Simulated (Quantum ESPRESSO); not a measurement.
## Input and output of a self-consistent single point for Be₃Rh (P6_3/mmc, 8 atoms in the cell) (Quantum ESPRESSO)

Level of theory: LDA (PZ), GBRV 1.5 ultrasoft (LDA) pseudopotentials (plane waves; Quantum ESPRESSO).

The input file:

```fortran
&control
 calculation = 'scf'
 prefix = 'run'
 outdir = './tmp'
 pseudo_dir = './'
 tprnfor = .true.
 tstress = .true.
/
&system
 ibrav = 0
 nat = 8
 ntyp = 2
 ecutwfc = 40
 ecutrho = 320
 occupations = 'smearing'
 smearing = 'fermi-dirac'
 degauss = 0.0073499
/
&electrons
 conv_thr = 1e-10
 mixing_beta = 0.7
/
ATOMIC_SPECIES
Be     9.0122  be_lda_v1.4.uspp.F.UPF
Rh   102.9055  rh_lda_v1.4.uspp.F.UPF
ATOMIC_POSITIONS crystal
Be    0.1601550000    0.3203100000    0.2500000000
Be    0.8398450000    0.6796900000    0.7500000000
Be    0.8398450000    0.1601550000    0.7500000000
Be    0.1601550000    0.8398450000    0.2500000000
Be    0.6796900000    0.8398450000    0.2500000000
Be    0.3203100000    0.1601550000    0.7500000000
Rh    0.3333333333    0.6666666667    0.7500000000
Rh    0.6666666667    0.3333333333    0.2500000000
K_POINTS automatic
11 11 12  0 0 0
CELL_PARAMETERS angstrom
   4.7987808538     0.0000000000     0.0000000000
  -2.3993904269     4.1558661266     0.0000000000
   0.0000000000     0.0000000000     3.7355090000
```

Output, abridged:

```
     Message from routine setup:
     using ibrav=0 with symmetry is DISCOURAGED, use correct ibrav instead
     G-vector sticks info
     --------------------
     sticks:   dense  smooth     PW     G-vecs:    dense   smooth      PW
     Sum        1813     913    271                48521    17225    2841

     bravais-lattice index     =            0
     lattice parameter (alat)  =       9.0684  a.u.
     unit-cell volume          =     502.7347 (a.u.)^3
     number of atoms/cell      =            8
     number of atomic types    =            2
     number of electrons       =        54.00
     number of Kohn-Sham states=           32
     kinetic-energy cutoff     =      40.0000  Ry
     charge density cutoff     =     320.0000  Ry
     scf convergence threshold =      1.0E-10
     mixing beta               =       0.7000
     number of iterations used =            8  plain     mixing
     Exchange-correlation=  SLA  PZ   NOGX NOGC
                           (   1   1   0   0   0   0   0)

     crystal axes: (cart. coord. in units of alat)
               a(1) = (   1.000000   0.000000   0.000000 )
               a(2) = (  -0.500000   0.866025   0.000000 )
               a(3) = (   0.000000   0.000000   0.778429 )

     reciprocal axes: (cart. coord. in units 2 pi/alat)
               b(1) = (  1.000000  0.577350 -0.000000 )
               b(2) = (  0.000000  1.154701  0.000000 )
               b(3) = (  0.000000 -0.000000  1.284639 )

     ./be_lda_v1.4.uspp.F.UPF
     Pseudo is Ultrasoft, Zval =  4.0
     Using radial grid of  769 points,  6 beta functions with:
     Q(r) pseudized with 10 coefficients,  rinner =    1.000   1.000   1.000
                                                       1.000   1.000

     ./rh_lda_v1.4.uspp.F.UPF
     Pseudo is Ultrasoft + core correction, Zval = 15.0
     Using radial grid of  969 points,  7 beta functions with:
     Q(r) pseudized with  8 coefficients,  rinner =    1.200   1.200   1.200
                                                       1.200   1.200

     atomic species   valence    mass     pseudopotential
     Be                4.00     9.01220     Be( 1.00)
     Rh               15.00   102.90550     Rh( 1.00)

     24 Sym. Ops., with inversion, found (12 have fractional translation)

   Cartesian axes

     site n.     atom                  positions (alat units)
         1        Be     tau(   1) = (   0.0000000   0.2773966   0.1946072  )
         2        Be     tau(   2) = (   0.5000000   0.5886288   0.5838216  )
         3        Be     tau(   3) = (   0.7597675   0.1386983   0.5838216  )
         4        Be     tau(   4) = (  -0.2597675   0.7273271   0.1946072  )
         5        Be     tau(   5) = (   0.2597675   0.7273271   0.1946072  )
         6        Be     tau(   6) = (   0.2402325   0.1386983   0.5838216  )
         7        Rh     tau(   7) = (  -0.0000000   0.5773503   0.5838216  )
         8        Rh     tau(   8) = (   0.5000000   0.2886751   0.1946072  )

     number of k points=   112  Fermi-Dirac smearing, width (Ry)=  0.0073

     Number of k-points >= 100: set verbosity='high' to print them.

     Dense  grid:    48521 G-vectors     FFT dimensions: (  54,  54,  48)

     Smooth grid:    17225 G-vectors     FFT dimensions: (  40,  40,  30)

     Initial potential from superposition of free atoms

     starting charge      52.9989, renormalised to      54.0000

     negative rho (up, down):  9.717E-02 0.000E+00

     Self-consistent Calculation

     iteration #  1     ecut=    40.00 Ry     beta= 0.70
     Davidson diagonalization with overlap
     ethr =  1.00E-02,  avg # of iterations =  2.0

     negative rho (up, down):  1.065E-01 0.000E+00

     total energy              =    -509.41595548 Ry
     estimated scf accuracy    <       2.32493583 Ry

     iteration #  2     ecut=    40.00 Ry     beta= 0.70
     Davidson diagonalization with overlap
     ethr =  4.31E-03,  avg # of iterations =  2.9

     negative rho (up, down):  1.025E-01 0.000E+00

     total energy              =    -509.76035007 Ry
     estimated scf accuracy    <       9.38907849 Ry

     iteration #  3     ecut=    40.00 Ry     beta= 0.70
     Davidson diagonalization with overlap
     ethr =  4.31E-03,  avg # of iterations =  2.1

     negative rho (up, down):  1.010E-01 0.000E+00

     total energy              =    -510.87028686 Ry
     estimated scf accuracy    <       0.15614249 Ry

   [... 5 blocks of this kind left out ...]

     iteration #  9     ecut=    40.00 Ry     beta= 0.70
     Davidson diagonalization with overlap
     ethr =  9.60E-11,  avg # of iterations =  4.1

     negative rho (up, down):  1.013E-01 0.000E+00

     total energy              =    -510.91514252 Ry
     estimated scf accuracy    <       0.00000001 Ry

     iteration # 10     ecut=    40.00 Ry     beta= 0.70
     Davidson diagonalization with overlap
     ethr =  2.68E-11,  avg # of iterations =  2.0

     negative rho (up, down):  1.013E-01 0.000E+00

     End of self-consistent calculation

     Number of k-points >= 100: set verbosity='high' to print the bands.

     the Fermi energy is    13.0494 ev

!    total energy              =    -510.91514252 Ry
     estimated scf accuracy    <          7.3E-11 Ry
     smearing contrib. (-TS)   =      -0.00562176 Ry
     internal energy E=F+TS    =    -510.90952076 Ry

     The total energy is F=E-TS. E is the sum of the following terms:
     one-electron contribution =    -191.21661421 Ry
     hartree contribution      =      98.94826140 Ry
     xc contribution           =     -88.88937133 Ry
     ewald contribution        =    -329.75179661 Ry

     convergence has been achieved in  10 iterations

     negative rho (up, down):  1.013E-01 0.000E+00

     Forces acting on atoms (cartesian axes, Ry/au):

     atom    1 type  1   force =     0.00000000    0.00322601    0.00000000
     atom    2 type  1   force =    -0.00000000   -0.00322601    0.00000000
     atom    3 type  1   force =    -0.00279381    0.00161300    0.00000000
     atom    4 type  1   force =     0.00279381   -0.00161300   -0.00000000
     atom    5 type  1   force =    -0.00279381   -0.00161300   -0.00000000
     atom    6 type  1   force =     0.00279381    0.00161300   -0.00000000
     atom    7 type  2   force =     0.00000000    0.00000000    0.00000000
     atom    8 type  2   force =     0.00000000    0.00000000    0.00000000

     Total force =     0.007902     Total SCF correction =     0.000007

     negative rho (up, down):  1.013E-01 0.000E+00
          total   stress  (Ry/bohr**3)                   (kbar)     P=      -72.66
  -0.00049643   0.00000000   0.00000000          -73.03        0.00        0.00
   0.00000000  -0.00049643  -0.00000000            0.00      -73.03       -0.00
   0.00000000  -0.00000000  -0.00048896            0.00       -0.00      -71.93

   JOB DONE.
```

The run converged in 10 iterations.

The starting cell comes from a database of computed structures (which also holds hypothetical and non-ambient phases and stackings), without a prior relaxation at this level. Its lattice was rescaled by a random factor within 2.5 % of one. Spin polarisation is off. With a pressure of about -7 GPa the cell is away from its equilibrium volume at this level.

Cost on one core of a shared machine: roughly 2 min.
